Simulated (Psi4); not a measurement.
Psi4 1.11, R2SCAN/def2-svpd: In(F)3(MeCN) (CC#N.[F][In]([F])[F]), 10 atoms. The geometry is a generated start, not checked to be a minimum at this level.

| Property | Result |
|---|---|
| task | gradient |
| method | r2scan |
| basis | def2-svpd |
| memory | 7 GB |
| scf_type | df (default) |
| guess | auto, which took SAD (default) |
| diis_max_vecs | 10 (default) |
| scf_initial_accelerator | adiis (default) |
| e_convergence | 1e-08 (default) |
| d_convergence | 1e-08 (default) |
| effective core potentials | those of the basis set, past Kr |
| basis functions (reference run) | 185 |
| grid points (reference run) | 1841362 |

```xyz
10

In     0.8443     2.3031    -0.5015
F      2.6970     1.8064    -0.8597
F      0.3685     3.0075     1.2508
F     -0.3336     2.6374    -2.0158
C     -0.7618    -2.0662     0.4570
C     -0.2777    -0.7668     0.1570
N      0.1195     0.2775    -0.0866
H     -1.4545    -2.0139     1.2976
H      0.0763    -2.7141     0.7157
H     -1.2779    -2.4708    -0.4147
```
Charge 0, spin multiplicity 1.

Differences are taken against the run with dft_radial_points = 200, dft_spherical_points = 974, dft_pruning_scheme = none (default); no run here is proven converged. Each setting ran once; only counts and results are compared.

Settings tried, all else as in the reference:
- dft_radial_points = 35, dft_spherical_points = 110
- dft_radial_points = 150, dft_spherical_points = 770
- dft_radial_points = 99, dft_spherical_points = 590
- dft_radial_points = 25, dft_spherical_points = 50
- dft_radial_points = 75 (default), dft_spherical_points = 302 (default)
- dft_radial_points = 75 (default), dft_spherical_points = 302 (default), dft_pruning_scheme = robust
- dft_radial_points = 75 (default), dft_spherical_points = 302 (default), dft_pruning_scheme = treutler
- dft_radial_points = 99, dft_spherical_points = 590, dft_pruning_scheme = treutler
- dft_radial_points = 75 (default), dft_spherical_points = 434
- dft_radial_points = 50, dft_spherical_points = 194

Task: Which settings reproduce the reference to 1.0 meV/atom in energy, 10 meV/Å in forces (largest component)?

Result: Within it: dft_radial_points = 99, dft_spherical_points = 590, dft_pruning_scheme = treutler; dft_radial_points = 150, dft_spherical_points = 770; dft_radial_points = 99, dft_spherical_points = 590. Outside: dft_radial_points = 75 (default), dft_spherical_points = 302 (default), dft_pruning_scheme = robust; dft_radial_points = 75 (default), dft_spherical_points = 302 (default); dft_radial_points = 75 (default), dft_spherical_points = 434; dft_radial_points = 75 (default), dft_spherical_points = 302 (default), dft_pruning_scheme = treutler; dft_radial_points = 50, dft_spherical_points = 194; dft_radial_points = 35, dft_spherical_points = 110; dft_radial_points = 25, dft_spherical_points = 50.

| setting | grid points | energy against the reference | difference in forces (largest component) |
|---|---|---|---|
| the reference | 1841362 | — | — |
| dft_radial_points = 99, dft_spherical_points = 590, dft_pruning_scheme = treutler | 319588 | −0.43 meV/atom | 4.4 meV/Å |
| dft_radial_points = 150, dft_spherical_points = 770 | 1097073 | −0.054 meV/atom | 4.8 meV/Å |
| dft_radial_points = 99, dft_spherical_points = 590 | 557758 | −0.50 meV/atom | 4.4 meV/Å |
| dft_radial_points = 75 (default), dft_spherical_points = 302 (default), dft_pruning_scheme = robust | 156423 | −1.4 meV/atom | 40 meV/Å |
| dft_radial_points = 75 (default), dft_spherical_points = 302 (default) | 217023 | −1.4 meV/atom | 40 meV/Å |
| dft_radial_points = 75 (default), dft_spherical_points = 434 | 311769 | −1.3 meV/atom | 41 meV/Å |
| dft_radial_points = 75 (default), dft_spherical_points = 302 (default), dft_pruning_scheme = treutler | 130287 | −1.4 meV/atom | 44 meV/Å |
| dft_radial_points = 50, dft_spherical_points = 194 | 94215 | +2.0 meV/atom | 95 meV/Å |
| dft_radial_points = 35, dft_spherical_points = 110 | 37527 | −2.0 meV/atom | 410 meV/Å |
| dft_radial_points = 25, dft_spherical_points = 50 | 12175 | −72 meV/atom | 860 meV/Å |

Total energies are compared; such shifts often cancel in part in energy differences. The gradients leave out the derivatives of the grid weights. Also tried and not ranked: dft_radial_points = 99, dft_spherical_points = 590, dft_pruning_scheme = robust (same energy as a listed run). The tolerance is a choice made for this comparison.
